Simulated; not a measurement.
Cell of PbZrO3/KNbO3 cubic perovskite (001) superlattice K3Nb4Pb5Zr4O24 on PbZrO3, with like interfaces (PbZrO3 and KNbO3 held in this type, which need not be the stable form; untilted and non-polar, as the cell's symmetry holds it, where a distortion can lie lower), relaxed at this level with a, b, angles of the cell held:

```xyz
40
Lattice="4.1864 0.0000 0.0000 0.0000 4.1864 0.0000 0.0000 0.0000 32.6909" Properties=species:S:1:pos:R:3 pbc="T T T"
Pb     0.0000     0.0000    -0.0405
O      2.0932     2.0932    -0.0058
Zr     2.0932     2.0932     2.1195
O      2.0932     0.0000     2.1098
O      0.0000     2.0932     2.1098
Pb     0.0000     0.0000     4.1748
O      2.0932     2.0932     4.1924
Zr     2.0932     2.0932     6.2912
O      2.0932     0.0000     6.2884
O      0.0000     2.0932     6.2884
Pb     0.0000     0.0000     8.3805
O      2.0932     2.0932     8.3805
Zr     2.0932     2.0932    10.4698
O      2.0932     0.0000    10.4726
O      0.0000     2.0932    10.4726
Pb     0.0000     0.0000    12.5862
O      2.0932     2.0932    12.5686
Zr     2.0932     2.0932    14.6415
O      2.0932     0.0000    14.6512
O      0.0000     2.0932    14.6512
Pb     0.0000     0.0000    16.8014
O      2.0932     2.0932    16.7668
Nb     2.0932     2.0932    18.7630
O      2.0932     0.0000    18.6535
O      0.0000     2.0932    18.6535
K      0.0000     0.0000    20.8034
O      2.0932     2.0932    20.6852
Nb     2.0932     2.0932    22.7571
O      2.0932     0.0000    22.7219
O      0.0000     2.0932    22.7219
K      0.0000     0.0000    24.7260
O      2.0932     2.0932    24.7260
Nb     2.0932     2.0932    26.6948
O      2.0932     0.0000    26.7300
O      0.0000     2.0932    26.7300
K      0.0000     0.0000    28.6485
O      2.0932     2.0932    28.7667
Nb     2.0932     2.0932    30.6889
O      2.0932     0.0000    30.7984
O      0.0000     2.0932    30.7984
```

Method: PBE (plane waves to 420 eV, PAW). Scalar-relativistic, without spin–orbit coupling; the runs are not spin-polarised. Its k-point mesh 9×9×1, Fermi–Dirac width 0.05 eV.

Task: Give the plane-averaged electrostatic potential energy of an electron along the normal (the smooth PAW potential), about its mean over the cell.

Result: 
```json
[
 {"z (Å)": "0.000", "V (eV)": "-3.75"},
 {"z (Å)": "0.436", "V (eV)": "-0.75"},
 {"z (Å)": "0.726", "V (eV)": "3.34"},
 {"z (Å)": "1.162", "V (eV)": "5.27"},
 {"z (Å)": "1.453", "V (eV)": "2.54"},
 {"z (Å)": "1.889", "V (eV)": "-6.58"},
 {"z (Å)": "2.179", "V (eV)": "-8.23"},
 {"z (Å)": "2.615", "V (eV)": "-1.19"},
 {"z (Å)": "2.906", "V (eV)": "3.92"},
 {"z (Å)": "3.342", "V (eV)": "3.78"},
 {"z (Å)": "3.632", "V (eV)": "0.37"},
 {"z (Å)": "4.068", "V (eV)": "-3.52"},
 {"z (Å)": "4.359", "V (eV)": "-3.28"},
 {"z (Å)": "4.795", "V (eV)": "1.36"},
 {"z (Å)": "5.085", "V (eV)": "4.64"},
 {"z (Å)": "5.521", "V (eV)": "3.97"},
 {"z (Å)": "5.812", "V (eV)": "-1.60"},
 {"z (Å)": "6.248", "V (eV)": "-8.29"},
 {"z (Å)": "6.538", "V (eV)": "-6.24"},
 {"z (Å)": "6.974", "V (eV)": "2.77"},
 {"z (Å)": "7.265", "V (eV)": "5.06"},
 {"z (Å)": "7.701", "V (eV)": "2.24"},
 {"z (Å)": "7.991", "V (eV)": "-1.54"},
 {"z (Å)": "8.427", "V (eV)": "-3.67"},
 {"z (Å)": "8.718", "V (eV)": "-2.06"},
 {"z (Å)": "9.153", "V (eV)": "3.34"},
 {"z (Å)": "9.444", "V (eV)": "5.12"},
 {"z (Å)": "9.880", "V (eV)": "0.97"},
 {"z (Å)": "10.171", "V (eV)": "-5.34"},
 {"z (Å)": "10.606", "V (eV)": "-7.70"},
 {"z (Å)": "11.042", "V (eV)": "0.57"},
 {"z (Å)": "11.333", "V (eV)": "4.69"},
 {"z (Å)": "11.769", "V (eV)": "3.84"},
 {"z (Å)": "12.059", "V (eV)": "0.03"},
 {"z (Å)": "12.495", "V (eV)": "-3.63"},
 {"z (Å)": "12.786", "V (eV)": "-3.07"},
 {"z (Å)": "13.222", "V (eV)": "1.62"},
 {"z (Å)": "13.512", "V (eV)": "4.47"},
 {"z (Å)": "13.948", "V (eV)": "2.86"},
 {"z (Å)": "14.239", "V (eV)": "-3.27"},
 {"z (Å)": "14.675", "V (eV)": "-8.34"},
 {"z (Å)": "14.965", "V (eV)": "-4.98"},
 {"z (Å)": "15.401", "V (eV)": "3.93"},
 {"z (Å)": "15.692", "V (eV)": "5.49"},
 {"z (Å)": "16.128", "V (eV)": "2.09"},
 {"z (Å)": "16.418", "V (eV)": "-1.82"},
 {"z (Å)": "16.854", "V (eV)": "-3.67"},
 {"z (Å)": "17.145", "V (eV)": "-1.91"},
 {"z (Å)": "17.580", "V (eV)": "3.03"},
 {"z (Å)": "17.871", "V (eV)": "3.88"},
 {"z (Å)": "18.307", "V (eV)": "-4.42"},
 {"z (Å)": "18.598", "V (eV)": "-9.11"},
 {"z (Å)": "19.033", "V (eV)": "-5.56"},
 {"z (Å)": "19.324", "V (eV)": "1.18"},
 {"z (Å)": "19.760", "V (eV)": "6.09"},
 {"z (Å)": "20.050", "V (eV)": "5.62"},
 {"z (Å)": "20.486", "V (eV)": "0.55"},
 {"z (Å)": "20.777", "V (eV)": "-0.64"},
 {"z (Å)": "21.213", "V (eV)": "2.92"},
 {"z (Å)": "21.503", "V (eV)": "5.72"},
 {"z (Å)": "21.939", "V (eV)": "4.81"},
 {"z (Å)": "22.375", "V (eV)": "-4.42"},
 {"z (Å)": "22.666", "V (eV)": "-8.80"},
 {"z (Å)": "23.102", "V (eV)": "-4.41"},
 {"z (Å)": "23.392", "V (eV)": "2.45"},
 {"z (Å)": "23.828", "V (eV)": "6.34"},
 {"z (Å)": "24.119", "V (eV)": "4.80"},
 {"z (Å)": "24.555", "V (eV)": "-0.02"},
 {"z (Å)": "24.845", "V (eV)": "-0.32"},
 {"z (Å)": "25.281", "V (eV)": "4.16"},
 {"z (Å)": "25.572", "V (eV)": "6.32"},
 {"z (Å)": "26.007", "V (eV)": "3.39"},
 {"z (Å)": "26.298", "V (eV)": "-3.23"},
 {"z (Å)": "26.734", "V (eV)": "-8.98"},
 {"z (Å)": "27.024", "V (eV)": "-5.53"},
 {"z (Å)": "27.460", "V (eV)": "4.16"},
 {"z (Å)": "27.751", "V (eV)": "6.16"},
 {"z (Å)": "28.187", "V (eV)": "3.58"},
 {"z (Å)": "28.477", "V (eV)": "0.38"},
 {"z (Å)": "28.913", "V (eV)": "0.11"},
 {"z (Å)": "29.204", "V (eV)": "3.31"},
 {"z (Å)": "29.640", "V (eV)": "6.26"},
 {"z (Å)": "29.930", "V (eV)": "4.19"},
 {"z (Å)": "30.366", "V (eV)": "-4.44"},
 {"z (Å)": "30.657", "V (eV)": "-9.10"},
 {"z (Å)": "31.093", "V (eV)": "-5.53"},
 {"z (Å)": "31.383", "V (eV)": "1.10"},
 {"z (Å)": "31.819", "V (eV)": "3.43"},
 {"z (Å)": "32.110", "V (eV)": "0.36"},
 {"z (Å)": "32.546", "V (eV)": "-3.51"}
]
```
